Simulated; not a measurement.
The reference is HgS in the zinc blende structure (space group F-43m, No. 216; a = 5.992 Å). Axes: x, y, z lie along the cube axes.

The values are results of Kohn–Sham DFT with the PBE functional, run with PAW and 420 eV plane waves, no spin-orbit coupling, not measurements.

For the base:

The pressure is 0.0 GPa.

Modification: biaxial strain −3.00 %, plane normal [001], relaxed out of plane (Cartesian); in-plane vectors clamped, the third vector and the atoms free.

**Question.** How does this affect the pressure and energy relative to the base?

**Answer.** The pressure (mean of the normal stresses, compression positive) goes from zero to 0.9 GPa; the energy increases by 6.4 meV/atom.

A case with no gap was solved on a k-mesh chosen for an insulator, which is coarse for it. Stability against distortions was not tested. All final runs are without spin polarisation.
